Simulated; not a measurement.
Given:

Host crystal: hexagonal WC, a metal or without a clear band gap (PBE).

End structure of NH2 on the 1x1 (0001) surface of hexagonal WC (cut with top plane W), one in a 2x2 cell, started at the site 'over C at depth 1.4 Å':

```
CELL_PARAMETERS angstrom
      5.84411     0.00000     0.00000
     -2.92206     5.06115     0.00000
      0.00000     0.00000    28.00000
ATOMIC_POSITIONS crystal
  W  0.00000 0.00000 0.34912
  W  0.00000 0.50000 0.34912
  W  0.50000 0.00000 0.34912
  W  0.50000 0.50000 0.34912
  C  0.33333 0.16667 0.39763
  C  0.33333 0.66667 0.39763
  C  0.83333 0.16667 0.39763
  C  0.83333 0.66667 0.39763
  W  0.00000 0.00000 0.44911
  W  0.00000 0.50000 0.44911
  W  0.50000 0.00000 0.44911
  W  0.50000 0.50000 0.44911
  C  0.33328 0.16655 0.50030
  C  0.33334 0.66671 0.50014
  C  0.83344 0.16688 0.50008
  C  0.83338 0.66671 0.50014
  W  0.99966 0.99993 0.55076
  W  0.99989 0.49978 0.55086
  W  0.50027 0.99993 0.55076
  W  0.50032 0.50065 0.55082
  C  0.33405 0.16810 0.60277
  C  0.33184 0.66542 0.60244
  C  0.83333 0.16667 0.60260
  C  0.83359 0.66542 0.60244
  W  0.99602 0.99504 0.65074
  W  0.00008 0.50016 0.65070
  W  0.49902 0.99504 0.65074
  W  0.50390 0.50779 0.65183
  N  0.34954 0.19908 0.70406
  H  0.47204 0.16204 0.72580
  H  0.19000 0.16204 0.72580
```

Set-up: 31 atoms, 8.4 Å thick at the start under the adsorbate (thin: gaps and levels are the slab's own); mesh 6x6x1; 0.1 eV smearing; dipole correction on; single point; on the structure that PBE left under its start's symmetry; no spin, no spin-orbit, no U, no dispersion correction. At the end it is bonded to 3 W. In PBE it is, or lies within 0.03 eV of, the lowest of the starts that converged; the order may differ at this level.

A negative adsorption energy means that the adsorbate is more stable on the surface than in its reference.

What is the computed change of the work function (r2SCAN, at the PBE geometry run with an electronic-structure code)?

-1.87 eV

Give the adsorption energy against NH3(g) − ½ H2(g) at the same level at the level r2SCAN, at the PBE geometry.

-27.5 kcal/mol

Predict the work function of the top face from r2SCAN, at the PBE geometry.

3.20 eV
